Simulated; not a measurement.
The starting structures come from a database of crystals and need not be the phases stable at ambient conditions.

By LDA and PBEsol, the system below comes out a metal.

Input:

```xyz
2
Lattice="2.9161 0.0000 0.0000 0.0000 4.1240 0.0000 0.0000 2.0620 2.0620" Properties=species:S:1:pos:R:3 pbc="T T T"
Si     1.4581     2.0620     0.0000
Ru     0.0000     0.0000     0.0000
```

Space group of this cell: Pm-3m, CsCl type. The cell is taken as given; by PBEsol its mean pressure is -1.7 GPa.

The current runs along the normal of the first two printed vectors, the (110) plane. All runs by the program, plane waves and PAW, without spin-orbit coupling; the base is PBEsol.

```csv
run,mean pressure (GPa),"G/A, both spins (10¹⁵ S/m²)"
base,-1.7,0.45
all lengths scaled by 0.98,17.0,…
all lengths scaled by 1.02,-15.5,0.44
lda in place of pbesol,-6.4,0.45
"lengths across the current scaled by 0.98, ions clamped",10.3,0.39
"lengths across the current scaled by 1.02, ions clamped",-11.3,0.42
"lengths along the current scaled by 0.97, ions clamped",7.3,…
"lengths along the current scaled by 1.03, ions clamped",-8.9,0.39
```

Task: Some entries are withheld; supply them.

Result: 
- all lengths scaled by 0.98, G/A, both spins (10¹⁵ S/m²): 0.47
- lengths along the current scaled by 0.97, ions clamped, G/A, both spins (10¹⁵ S/m²): 0.38
